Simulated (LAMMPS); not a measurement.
MD of Al (fcc) with 75 % of Al sites Fe at zero pressure over temperature, 4000 atoms; each row names its start.

Method: classical MD, pair style eam/fs, file AlFe_mm.eam.fs; code LAMMPS.

```
T (K), start                                 state                    volume                  enthalpy  first peak of g(r), Al-Fe  coordination number of Al by Fe                        D(Al)                        D(Fe)
-------------  -----------------------------------  ------------------------  ------------------------  -------------------------  -------------------------------  ---------------------------  ---------------------------
300, crystal   crystal; no diffusion seen in 30 ps  12.1635 ± 0.0003 Å³/atom  -3.9042 ± 0.0001 eV/atom         2.56 Å, height 8.2          9.0 (counted to 3.06 Å)                            -                            -
1110, crystal  crystal; no diffusion seen in 30 ps  12.4480 ± 0.0002 Å³/atom  -3.6934 ± 0.0003 eV/atom         2.55 Å, height 4.5          9.0 (counted to 3.18 Å)                            -                            -
1510, melt                                  liquid    12.944 ± 0.003 Å³/atom  -3.4697 ± 0.0008 eV/atom         2.51 Å, height 3.2          9.9 (counted to 3.46 Å)  (1.49 ± 0.05) × 10^-5 cm²/s  (1.53 ± 0.03) × 10^-5 cm²/s
1830, melt                                  liquid    13.324 ± 0.003 Å³/atom  -3.3472 ± 0.0006 eV/atom         2.51 Å, height 2.9          9.8 (counted to 3.50 Å)  (3.30 ± 0.05) × 10^-5 cm²/s  (3.31 ± 0.08) × 10^-5 cm²/s
2230, melt                                  liquid    13.849 ± 0.001 Å³/atom  -3.1980 ± 0.0005 eV/atom         2.50 Å, height 2.6          9.5 (counted to 3.50 Å)    (6.9 ± 0.2) × 10^-5 cm²/s  (6.68 ± 0.04) × 10^-5 cm²/s
```

Caution: the potential EAM-type AlFe_mm.eam.fs is made for dilute Fe in Al.

Caution (rows 300, crystal; 1110, crystal): the random arrangement on this lattice is imposed, and need not be a phase that exists in equilibrium.

Caution (rows 1110, crystal; 1510, melt; 1830, melt; 2230, melt): a run this short can hold a crystal over, or a liquid under, the potential's own melting point, which these runs don't give.

States go by the mean squared displacement: a species diffuses where it passes 1.5 Å², still rises and gives D over 1e-6 cm²/s; a crystal has left its structure where atoms lie 0.35 Å off their sites on average or a cubic box changes its shape by 3 %, or the axial ratios of another lie 8 % off the starting cell's, which the potential's own relaxation can also do.

Errors of D are the spread over four groups of atoms in one short run; a floor of about 5 %, a picked value, is safer.

The ± values are statistical; the model's systematic error is not in them.
